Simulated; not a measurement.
Ba, response to strain

Base system: Ba in the bcc (W type) structure (space group Im-3m, No. 229; a = 5.0241 Å; relaxed with 0.1 eV smearing). Axes: x, y, z lie along the cube axes.

Strains are applied to the cell and any free atomic positions relax; under biaxial strain the out-of-plane vector relaxes too.

Method: DFT with PBE, PAW potentials and a 420 eV plane-wave cutoff, no spin-orbit coupling.

```json
[
 {"biaxial strain, plane normal [111], relaxed out of plane (%)": "-1.67", "out-of-plane strain (%)": "0.32"},
 {"biaxial strain, plane normal [111], relaxed out of plane (%)": "-1.25", "out-of-plane strain (%)": "0.23"},
 {"biaxial strain, plane normal [111], relaxed out of plane (%)": "-0.83", "out-of-plane strain (%)": "0.15"},
 {"biaxial strain, plane normal [111], relaxed out of plane (%)": "-0.42", "out-of-plane strain (%)": "?"},
 {"biaxial strain, plane normal [111], relaxed out of plane (%)": "0", "out-of-plane strain (%)": "0.00"}
]
```

Problem. Fit ε⊥ = −νε + γε² (strains in %) to the rows shown and predict the withheld row.

Solution. Least squares on the printed values gives ν = 0.17 (the biaxial Poisson response) and γ = 0.014 (largest residual 0.00 %); this predicts 0.07 %, and the run gives 0.07 %, in agreement.

Stability against distortions was not tested.
